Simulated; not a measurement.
Starting geometry of a relaxation of a model of amorphous Si$_{24}$O$_{59}$P$_{4}$Na$_{2}$, as a machine-learned potential (CHGNet) left it. It is a model cell: composition and starting density were chosen by hand, and all elements were melted together.

```
CELL_PARAMETERS angstrom
     10.99590     0.00000     0.00000
      0.00000    10.99590     0.00000
      0.00000     0.00000    10.99590
ATOMIC_POSITIONS crystal
  Si 0.53980 0.20626 0.04244
  Si 0.47737 0.69201 0.99101
  Si 0.22213 0.71510 0.09146
  Si 0.98492 0.09355 0.25026
  Si 0.32406 0.58311 0.53410
  Si 0.22336 0.35044 0.41327
  Si 0.76841 0.02993 0.36978
  Si 0.99053 0.90338 0.43199
  Si 0.99983 0.76943 0.98371
  Si 0.39556 0.19034 0.27267
  Si 0.55797 0.94991 0.90760
  Si 0.90358 0.40363 0.98676
  Si 0.49270 0.96170 0.41438
  Si 0.97639 0.39076 0.27422
  Si 0.28037 0.19449 0.02739
  Si 0.01286 0.67542 0.24718
  Si 0.38484 0.99603 0.67564
  Si 0.16280 0.38207 0.86959
  Si 0.63039 0.46102 0.94899
  Si 0.82645 0.91737 0.84099
  Si 0.40685 0.52986 0.79822
  Si 0.15342 0.97291 0.04800
  Si 0.93380 0.10551 0.67166
  Si 0.18889 0.19553 0.64779
  O  0.58653 0.07311 0.98937
  O  0.36031 0.66386 0.07817
  O  0.07268 0.04670 0.14412
  O  0.23895 0.47186 0.49612
  O  0.96881 0.23712 0.24248
  O  0.88398 0.36723 0.40164
  O  0.52041 0.20600 0.19040
  O  0.67997 0.90385 0.83485
  O  0.35613 0.30693 0.35726
  O  0.06791 0.85767 0.55585
  O  0.60213 0.64487 0.29540
  O  0.47813 0.97711 0.56223
  O  0.60149 0.70017 0.52319
  O  0.88231 0.96964 0.71204
  O  0.93081 0.43116 0.12811
  O  0.43090 0.66632 0.85159
  O  0.40714 0.53921 0.65053
  O  0.08046 0.09541 0.66757
  O  0.99159 0.78727 0.34150
  O  0.41286 0.61444 0.42126
  O  0.25897 0.88133 0.43317
  O  0.61946 0.32989 0.01732
  O  0.86819 0.19239 0.77640
  O  0.15669 0.65739 0.21168
  O  0.27727 0.48033 0.85192
  O  0.04500 0.14648 0.91100
  O  0.31978 0.12942 0.67369
  O  0.23080 0.69458 0.57535
  O  0.90646 0.18849 0.55067
  O  0.84343 0.03268 0.94101
  O  0.41048 0.06666 0.35062
  O  0.53754 0.45575 0.82910
  O  0.47329 0.82172 0.36747
  O  0.84556 0.03218 0.24201
  O  0.74737 0.17712 0.40219
  O  0.58584 0.58814 0.02048
  O  0.18098 0.24474 0.50890
  O  0.95558 0.55217 0.30230
  O  0.85712 0.25801 0.98833
  O  0.41247 0.23126 0.97117
  O  0.94176 0.72517 0.11710
  O  0.02102 0.43061 0.89640
  O  0.05481 0.90521 0.96196
  O  0.72826 0.34085 0.56586
  O  0.28518 0.18025 0.17449
  O  0.16712 0.30709 0.74274
  O  0.12358 0.38435 0.31104
  O  0.63252 0.98090 0.36781
  O  0.23217 0.86227 0.10987
  O  0.45476 0.97488 0.80414
  O  0.19418 0.30863 0.99384
  O  0.84864 0.94333 0.46374
  O  0.04522 0.02894 0.37332
  O  0.88492 0.78479 0.88604
  O  0.12586 0.68579 0.97563
  O  0.27115 0.89435 0.66678
  O  0.52112 0.83411 0.99681
  O  0.78052 0.47740 0.93411
  O  0.24997 0.05868 0.97656
  P  0.53609 0.69564 0.40301
  P  0.81253 0.27595 0.48274
  P  0.21164 0.83546 0.54911
  P  0.91236 0.15499 0.90916
  Na 0.75457 0.61482 0.18009
  Na 0.63651 0.51474 0.59848
```

The numbers are results of PBE, scalar-relativistic without spin-orbit coupling (plane waves to 420 eV, PAW), not measurements. Sampling: the zone centre alone; Fermi-Dirac width 0.02 eV; no spin polarisation. The cell may change its volume, not its shape.

Neighbours within Si-Si 2.60 Å, Si-O 1.94 Å, Si-P 2.55 Å, Si-Na 3.05 Å, O-O 1.58 Å, O-P 2.08 Å, O-Na 2.78 Å, P-P 2.50 Å, P-Na 3.00 Å, Na-Na 3.65 Å count as bonded. Two cations that share two anions don't count as bonded, nor two that share one unless they lie closer than Si-Si 2.38 Å, Si-P 2.33 Å, Si-Na 2.96 Å, P-P 2.29 Å, P-Na 2.92 Å, Na-Na 3.55 Å.

Question: What does the relaxation do?

Answer: The energy falls by 1 meV/atom in 10 steps, and the largest force component goes from 0.32 to 0.021 eV/Å. Self-consistency was reached. The volume changes by -1.1 %, to 1314.8 Å³ (the energy change holds a step of up to some meV/atom where a fresh plane-wave basis is taken at the new cell). Stress components of up to 1.8 GPa stay. Mean coordination at one set of cut-offs (metal atoms count anions alone where O, N, F or Cl are present): Si 4.04 to 4.04, O 2.03 to 2.05, P 4.00 to 4.00, Na 3.50 to 4.00. A later run seeded with moments lost them.

Question: How do the atoms move (Å, apart from the cell's own change and a common shift)?

Answer: 
```tsv
atom	dx	dy	dz
O35	-0.10	0.00	-0.16
Na88	0.04	-0.16	0.07
O37	0.03	-0.01	-0.13
Na89	0.04	0.08	0.06
O67	0.05	-0.04	-0.09
P84	-0.03	-0.01	-0.10
O45	0.02	0.08	0.05
O27	-0.04	-0.04	-0.05
O39	-0.07	-0.01	0.02
O48	0.04	0.03	0.05
O76	0.02	0.05	0.04
O57	-0.03	0.01	-0.06
O59	-0.06	0.01	0.02
O30	-0.06	0.02	-0.01
O80	-0.02	-0.01	0.06
O79	0.03	-0.04	0.03
O50	0.02	-0.05	0.00
O44	-0.03	-0.01	-0.05
O63	0.01	-0.04	0.03
P85	-0.05	0.02	0.01
O41	0.01	0.05	-0.01
O68	-0.04	0.02	0.02
O42	-0.01	-0.02	-0.05
O26	0.02	-0.03	0.03
Si22	0.00	0.00	-0.05
O64	0.01	0.04	0.02
O36	0.01	-0.03	0.03
O72	0.00	-0.02	0.03
O81	0.01	0.00	0.04
Si9	0.03	-0.03	-0.02
O53	-0.02	0.04	0.00
Si3	0.03	0.00	0.03
O43	-0.04	0.00	0.00
Si2	0.02	-0.01	0.03
O52	-0.02	0.01	-0.03
O55	0.01	0.02	0.03
O83	0.03	0.02	0.00
P86	0.00	0.02	0.02
O28	-0.01	0.00	0.03
O77	0.03	0.01	-0.01
O33	0.02	0.02	0.00
Si12	-0.01	-0.03	0.00
O54	0.00	-0.02	0.02
O73	0.02	0.01	-0.02
Si13	-0.02	-0.02	0.02
P87	0.01	-0.03	0.01
O74	0.00	0.01	0.03
O29	0.03	0.00	0.01
O78	0.00	-0.03	-0.01
O40	0.00	0.01	0.03
O61	-0.01	-0.01	-0.03
Si17	-0.01	-0.01	0.02
O71	0.00	0.03	-0.01
O46	0.03	0.00	0.00
Si15	0.01	0.02	0.02
O49	-0.01	0.01	-0.02
O70	-0.02	0.00	-0.02
O60	0.03	-0.01	0.00
O65	0.02	0.00	-0.01
O31	0.02	0.01	0.01
Si7	-0.01	0.01	0.02
Si21	0.00	0.02	-0.01
Si11	0.01	-0.01	0.02
O82	0.01	-0.01	-0.02
Si5	0.00	0.01	-0.02
O32	0.01	-0.02	0.01
Si24	-0.01	0.00	-0.02
O69	-0.01	0.00	0.02
Si20	0.01	-0.02	0.00
O58	-0.01	0.00	0.02
Si16	0.02	0.01	0.00
Si10	0.01	0.01	0.01
Si8	0.01	0.01	-0.01
O75	-0.01	0.02	0.01
O56	0.00	0.01	-0.02
Si1	0.01	0.01	0.01
Si19	0.00	0.00	-0.02
O62	0.01	0.00	0.00
Si23	-0.01	0.00	-0.01
Si4	0.01	-0.01	-0.01
Si6	0.01	0.01	0.00
O25	0.01	0.01	0.01
Si14	-0.01	0.00	0.01
O66	-0.01	0.00	0.00
O34	-0.01	0.00	0.01
O38	-0.01	0.00	-0.01
Si18	-0.01	0.00	-0.01
O47	0.00	0.00	0.01
O51	0.00	0.00	0.00
```
